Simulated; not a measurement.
## What biaxial strain −2.50 %, plane normal [111], relaxed out of plane does to MgSe

Consider MgSe in the rock salt structure (space group Fm-3m, No. 225; a = 5.472 Å). Axes: x, y, z lie along the cube axes.

It is then changed as follows: biaxial strain −2.50 %, plane normal [111], relaxed out of plane (Cartesian); in-plane vectors clamped, the third vector and the atoms free.

Computed with r2SCAN, without spin-orbit coupling. Γ-centred 10×10×10 mesh, Fermi–Dirac width 0.05 eV.

| quantity | base | changed | shift |
|---|---|---|---|
| volume per atom | 20.48 Å³ | 19.73 Å³ | -0.757 Å³ |
| space group | Fm-3m (No. 225) | R-3m (No. 166) | – |
| shortest interatomic distance | 2.736 Å | 2.703 Å | -0.033 Å |
| energy relative to the base (free energy F) | 0 meV/atom | +12 meV/atom | +12 meV/atom |
| pressure (mean of the normal stresses, compression positive) | -0.01 GPa | 2.69 GPa | +2.70 GPa |
| band gap | 2.48 eV | 2.38 eV | -0.095 eV |
| gap character | – | indirect, Γ → F | – |
| smallest direct gap | 3.44 eV | 3.53 eV | +0.096 eV |
| valence-band top at Γ (three highest levels, from the VBM) | 0.00, 0.00, 0.00 eV | 0.00, 0.00, -0.41 eV | – |
| valley order (the lowest conduction-band minima on the path, energy above the VBM, named in the base's zone) | X along ⟨100⟩ 2.48 eV; Γ 3.44 eV | X along [010] 2.38 eV; Γ 3.53 eV | – |
| out-of-plane strain | – | +1.30 % | – |
| ratio −ε⊥/ε∥ | – | 0.52 | – |
| mean in-plane stress (compression positive) | – | +4.0 GPa | – |

Whether these cells are dynamically stable was not tested. k-point labels follow each cell's own Brillouin zone.
